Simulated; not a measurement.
Consider the following.

```xyz
4
Lattice="2.6943 0.0000 0.0000 -1.3471 2.3333 0.0000 0.0000 0.0000 4.3760" Properties=species:S:1:pos:R:3 pbc="T T T"
Be     0.0000     1.5555     0.0007
Be     1.3471     0.7778     2.1887
O      0.0000     1.5555     1.6512
O      1.3471     0.7778     3.8393
```

Space group of this cell: P6_3mc, wurtzite. The cell is taken as given; by r2SCAN its mean pressure is -0.9 GPa.

Computed with r2SCAN (plane waves, PAW).

The current runs along the normal of the first two printed vectors; no spin-orbit coupling. Scaled by the factor s: all lengths (ions clamped). The meshes follow the cell: 18×18×8 and 18×18 across at s = 0.98, 18×18×8 and 18×18 across at s = 1.00, 12×12×8 and 12×12 across at s = 1.02.

```
s     mean pressure (GPa)  band gap (eV)
----  -------------------  -------------
0.98                 14.1              ?
1.00                 -0.9           8.51
1.02                -12.7           7.88
```

**Question.** Take the slope of the band gap against ln s from the two given rows, extrapolate to s = 0.98, and say what the run there gives.

**Answer.** Slope = (7.88 − 8.51) / ln 1.02 = -31.8 eV. The line gives 8.51 + (-31.8) × ln 0.98 = 9.15 eV. The run gives 9.20 eV, 0.05 eV over the line, 7 % of the predicted step.
